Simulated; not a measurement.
The reference is an 8-atom supercell of MgO in the rock salt structure (space group Fm-3m, No. 225; a = 4.2544 Å) at its relaxed geometry.

(Cell as relaxed with PBE.)

Levels (PAW, earlier PAW set): PBE (420 eV, no SOC); r2SCAN (500 eV, no spin-orbit coupling).

Each level relaxes its own structure.

Now apply this change: a neutral Mg vacancy, atoms relaxed at fixed cell, starting from a slightly rattled geometry.

| quantity | PBE | r2SCAN |
|---|---|---|
| pressure | -3.6 GPa | [?] |
| largest displacement of a host atom from its site in the perfect cell | 0.00 Å | [?] |

### Question
What does r2SCAN give?

### Answer

- pressure, r2SCAN: -4.0 GPa
- largest displacement of a host atom from its site in the perfect cell, r2SCAN: 0.00 Å

PBE's pressure lies 0.4 GPa above r2SCAN's; the displacement is zero at both levels because of the small cell: each oxygen next to the vacancy sits midway between two of its periodic images, so symmetry holds it in place. In a larger cell the neighbours can relax. Neither level is exact; r2SCAN is the comparison here, not a measurement.

The magnetic state is the one reached from parallel starting moments on the oxygens next to the vacancy; the real material's order can differ, and small cells can't hold many antiferromagnetic ones. The cell is small, so the values are those of an ordered compound at a high defect concentration; dilute-limit values will differ. The mesh was chosen for an insulator and is coarse for the gapless case.
